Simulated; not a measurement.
# Si (diamond structure), cut as tetrahedron centred on an atom, 51 atoms under the ending, 1.26 nm across, Cl-ended

Computed with PBE (plane waves to 420 eV, PAW).

k-points: zone centre alone; occupations: Fermi-Dirac, 0.020 eV; spin polarisation not allowed. Spin-orbit coupling is left out.

 The relaxation kept the symmetry of its start, so a lower minimum of less symmetry isn't excluded.

Levels round the gap, from the highest filled one. The participation number counts the atoms that a level spreads over, the last column its weight on the outer atoms and the ending.

```
level              E (eV)  participation number  weight
-----------------  ------  --------------------  ------
filled, level 277   -0.37                    79    0.66
filled, level 278   -0.37                    79    0.66
filled, level 279   -0.37                    79    0.66
filled, level 280   -0.35                    76    0.71
filled, level 281   -0.35                    76    0.71
filled, level 282    0.00                    64    0.72
filled, level 283    0.00                    64    0.72
filled, level 284    0.00                    64    0.72
empty, level 285     2.21                    69    0.67
empty, level 286     2.34                    56    0.69
empty, level 287     2.54                    41    0.68
empty, level 288     2.54                    41    0.68
empty, level 289     2.54                    41    0.68
empty, level 290     2.73                    59    0.75
empty, level 291     2.73                    59    0.75
empty, level 292     2.73                    59    0.75
```
